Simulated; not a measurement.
**A computed series for MgI2: response to strain**

The reference is MgI2 in the CdI2 type structure (space group P-3m1, No. 164; a = 4.060 Å, c = 6.580 Å; layered, stacked along the Cartesian z axis).

Strains are applied to the cell and any free atomic positions relax.

All numbers come from PBEsol-D3(BJ), without spin-orbit coupling.

Notes on the quantities. energy relative to the base: free energy F.

| variant | energy relative to the base | band gap | smallest direct gap |
|---|---|---|---|
| base | 0 meV/atom | 3.34 eV | 3.69 eV |
| isotropic strain −3.00 % | +22 meV/atom | 3.24 eV | 3.97 eV |
| isotropic strain −2.50 % | +15 meV/atom | 3.29 eV | 3.92 eV |
| isotropic strain −2.00 % | +9.2 meV/atom | 3.30 eV | 3.87 eV |
| isotropic strain −0.50 % | +0.5 meV/atom | 3.33 eV | 3.73 eV |
| isotropic strain +0.50 % | +0.5 meV/atom | 3.34 eV | 3.64 eV |
| isotropic strain +1.00 % | +2.0 meV/atom | 3.35 eV | 3.60 eV |
| isotropic strain +1.50 % | +4.3 meV/atom | 3.35 eV | 3.56 eV |
| isotropic strain +2.00 % | +7.5 meV/atom | 3.35 eV | 3.52 eV |
| isotropic strain +3.00 % | +16 meV/atom | 3.36 eV | 3.45 eV |

With I present, leaving out spin-orbit coupling can change the band edges. No phonon test of stability was made.
